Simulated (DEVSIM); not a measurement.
Structure: In0.52Al0.48As/In0.53Ga0.47As p-n heterojunction, at 300 K.

| layer (left to right) | material | thickness (μm) | Nd (cm⁻³) | Na (cm⁻³) | τn (s) | τp (s) |
|---|---|---|---|---|---|---|
| 1 | In0.52Al0.48As | 1.00 | - | 1.6e17 | 3.2e-9 | 3.2e-9 |
| 2 | In0.53Ga0.47As | 0.570 | 3.6e16 | - | 3.2e-9 | 3.2e-9 |

Left contact: ohmic. Right contact: ohmic. Voltage is applied to the left contact. Recombination: SRH at mid-gap, Auger. Mobility is μmin + (μ − μmin)/(1 + (N/Nref)^α).

The device is made up for the run: typed textbook-type constants, with dimensions and the other settings drawn at random. Values at 300 K.

```tsv
parameter	In0.52Al0.48As	In0.53Ga0.47As
gap (eV)	1.45	0.74
affinity (eV)	4	4.51
permittivity	12.5	13.9
Nc (cm⁻³)	5.1e17	2.1e17
Nv (cm⁻³)	1.1e19	7.7e18
μn (cm²/Vs)	4000	12000
μp (cm²/Vs)	75	300
μn,min	800	300
μp,min	10	10
Nref,n	3e16	1.3e17
Nref,p	1e17	4.9e17
αn	1.1	0.48
αp	0.6	0.4
Cn (cm⁶/s)	1e-30	5e-29
Cp (cm⁶/s)	1e-30	5e-29
```

Model (solved in DEVSIM): 1D drift-diffusion, Boltzmann statistics, complete ionisation; no tunnelling, impact ionisation, image-force lowering or self-heating. Band offsets follow the typed affinities; no thermionic-emission limit at abrupt steps, no polarisation charge.

The minority lifetime in layer 2 was swept, all else fixed.

| minority lifetime in layer 2 (s) | dark forward voltage at 1 A/cm² (V) | dark forward voltage at 100 A/cm² (V) |
|---|---|---|
| 9.6e-11 | 0.352 | 0.525 |
| 3.2e-10 | 0.368 | 0.530 |
| 9.6e-10 | ___ | 0.533 |
| 3.2e-9 | 0.382 | 0.535 |
| 9.6e-9 | 0.385 | 0.536 |
| 3.2e-8 | 0.386 | 0.536 |
| 9.6e-8 | 0.386 | 0.536 |

Problem. Complete the blanks.

Solution. 
- 9.6e-10, dark forward voltage at 1 A/cm² (V): 0.377
